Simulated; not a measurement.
Given:

```
KF
1.0
    0.04635     2.71037     2.71037
    2.71037     0.04635     2.71037
    2.75672     2.75672     0.00000
K F
1 1
Direct
  0.00000   0.00000   0.00000
  0.50000   0.50000   0.50000
```

No spin polarisation.

All numbers come from PBE, no SOC. Γ-centred 11×11×11 mesh, Fermi–Dirac width 0.05 eV.

Task: Predict the electron mass, gap character and band gap.

Result: The electron mass comes out as 0.55 mₑ (at Γ). The gap character comes out as direct at Γ. The band gap comes out as 5.94 eV.

The cells carry an imposed strain or load. Masses are band curvatures over ±0.01 Å⁻¹ around the edge. Whether these cells are dynamically stable was not tested. The cell was made from KF in the rock salt structure (space group Fm-3m, No. 225) by this change: tensor shear ε_xy = +1.71 %.
